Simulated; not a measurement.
The reference is Mo in the bcc (W type) structure (space group Im-3m, No. 229).

```
Mo
1.0
   -1.58037     1.58037     1.58037
    1.58037    -1.58037     1.58037
    1.58037     1.58037    -1.58037
Mo
1
Direct
  0.00000   0.00000   0.00000
```

Cartesian axes are those of the cell as printed.

Method: PBE (PAW; 420 eV plane waves; no spin-orbit coupling).

Strains are applied to the cell and any free atomic positions relax; under biaxial strain the out-of-plane vector relaxes too.

One change was made to it. Results:

| quantity | base | after |
|---|---|---|
| pressure (mean of the normal stresses, compression positive) | 0.0 GPa | 17.2 GPa |
| energy relative to the base (free energy F) | 0 meV/atom | +78 meV/atom |

Question: Name the change that was made.
A) strain tensor (xx, yy, zz, yz, xz, xy) = (−0.50, −0.35, +0.15, −0.13, −1.13, +0.87) %
B) biaxial strain −3.71 %, plane normal [110], relaxed out of plane
C) uniaxial strain ε_zz = −5.52 %

Answer: C, uniaxial strain ε_zz = −5.52 %. For comparison, the energy relative to the base in the other runs: strain tensor (xx, yy, zz, yz, xz, xy) = (−0.50, −0.35, +0.15, −0.13, −1.13, +0.87) % gives +5.0 meV/atom; biaxial strain −3.71 %, plane normal [110], relaxed out of plane gives +65 meV/atom.

Without a gap, meshes like the base's 21×21×21 leave anisotropic stresses uncertain by several tenths of a GPa, and small strain energies with them. No phonon test of stability was made. The final runs are not spin-polarised.
